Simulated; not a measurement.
The reference is B in a hypothetical structure, not its icosahedral ground state (space group Cmce, No. 64; a = 2.938 Å, b = 5.324 Å, c = 3.264 Å).

Computed with plane-wave PAW DFT at the PBE level (unnamed code 420 eV), no SOC.

One change was made to it. Results:

The volume per atom grows by 0.02 Å³ (6.38 Å³ → 6.41 Å³); the band gap is still zero.

Problem. Which of these changes matches the shifts?
(A) P = 3 GPa
(B) P = −1 GPa
(C) P = 7.5 GPa

Solution. B, P = −1 GPa. For comparison, the volume per atom in the other runs: P = 7.5 GPa gives 6.21 Å³; P = 3 GPa gives 6.31 Å³.

Relaxations can't break the symmetry they start with, and stability was not tested.
